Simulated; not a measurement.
## Point defect V_Al in an ideal free-standing model of monolayer AlN

These are PBE, PAW (plane waves to 420 eV) values and carry that method's errors. The supercell holds 32 host sites (4×4×1 repeats of a cell of 2 atoms), with a 2×2×1 Γ-centred k-point sampling for the final energies. Site at the start: the Al site. These values are not converged in cell size to better than tenths of an eV.  Spin–orbit coupling is left out. Each state is the lowest found from its start.

Formation energies E_f are those of the neutral cell. Chemical conditions: Al-rich (Δμ(Al) = 0.00 eV; only phases computed here count, gases as isolated molecules at 0 K); N-rich (Δμ(Al) = -1.72 eV; only phases computed here count, gases as isolated molecules at 0 K). Reference phases: Al: fcc Al.

```csv
charge,moment (μB),point group,largest move off a lattice site (Å),"E_f, Al-rich (eV)","E_f, N-rich (eV)",above the lowest spin state (eV)
0,3.0,Cs,0.81,9.60,7.88,0.00
0,3.0,Cs,0.81,9.60,7.88,0.00
```

Point groups are those of the whole cell at tolerances of 0.03 and 0.1 Å ("near" where only the looser one holds); none is given for unsettled states.

Starting moments that weren't kept: charge 0 began with 1 μB and ended with 3.0.

All states together cost about 50 core-minutes (a rough figure).
